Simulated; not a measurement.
Base system: BN (space group P6_3/mmc, No. 194; a = 2.5043 Å, c = 7.0354 Å; layered, stacked along the Cartesian z axis).

It is then changed as follows: a hydrostatic pressure of 1.5 GPa.

Levels (PAW): PBEsol (420 eV, no spin-orbit coupling); HSE06 (420 eV, no spin-orbit coupling).

The geometry is relaxed with PBEsol.

- PBEsol lowest conduction level above the VBM at special points = M 4.11 eV; H 4.54 eV; L 4.61 eV; Γ 5.15 eV

Q: How does going to HSE06 change the lowest conduction level above the VBM at special points?

A: The lowest conduction level above the VBM at special points becomes M 5.51 eV; H 6.00 eV; L 6.02 eV; Γ 6.53 eV (PBEsol: M 4.11 eV; H 4.54 eV; L 4.61 eV; Γ 5.15 eV).

Single points use the geometry relaxed with PBEsol. The hybrid gap comes from the SCF mesh plus the semilocal run's edge points and a few special points and is an upper bound. The levels and masses belong to the bands next to the band gap. Load acts through the strain it causes; cell and atoms are relaxed under it. No phonon test of stability was made. The base started in Pnma and relaxed to P6_3/mmc at this level. No dispersion term is included in the PBEsol runs.
